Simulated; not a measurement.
We consider ZnSnN₂ (model structure, started from the alpha NaFeO2 type, R-3m, No. 166, 4 atoms in the cell), described by PBE0 form with 10 % exact exchange (PAW).

Numerical settings: plane-wave cutoff 460 eV, 10×10×10 k mesh, Fermi–Dirac smearing 0.01 eV, scalar-relativistic PAW data made under PBE.

Cell (relaxed with PBE-D3(BJ)):

```cif
data_N2SnZn
_chemical_formula_sum 'Sn1 Zn1 N2'
_space_group_name_H-M_alt 'P 1'
_space_group_IT_number 1
_cell_length_a 5.47149
_cell_length_b 5.47149
_cell_length_c 5.47149
_cell_angle_alpha 33.733
_cell_angle_beta 33.733
_cell_angle_gamma 33.733
loop_
_space_group_symop_operation_xyz
  'x, y, z'
loop_
_atom_site_label
_atom_site_type_symbol
_atom_site_fract_x
_atom_site_fract_y
_atom_site_fract_z
_atom_site_occupancy
Sn1 Sn 0.00000 0.00000 0.00000 1
Zn1 Zn 0.50000 0.50000 0.50000 1
N1 N 0.25285 0.25285 0.25285 1
N2 N 0.74715 0.74715 0.74715 1
```

Q: Give the computed band gap, smallest direct gap on the k points sampled and Γ–Γ gap.

A: 
band gap: 1.35 eV
smallest direct gap on the k points sampled: 1.50 eV
Γ–Γ gap: 1.53 eV

Note: the relaxation could raise the start's symmetry but not lower it, so the cell can be a saddle point; cell and atoms aren't relaxed at this level (largest force component 0.19 eV/Å, pressure 1.5 GPa).

Spin–orbit coupling is not included.

Computing time: roughly 18 core-minutes.

A model structure was made by putting elements into a prototype or built by hand; it is no filed structure, need not be a known phase, and can be a saddle point held by its symmetry.
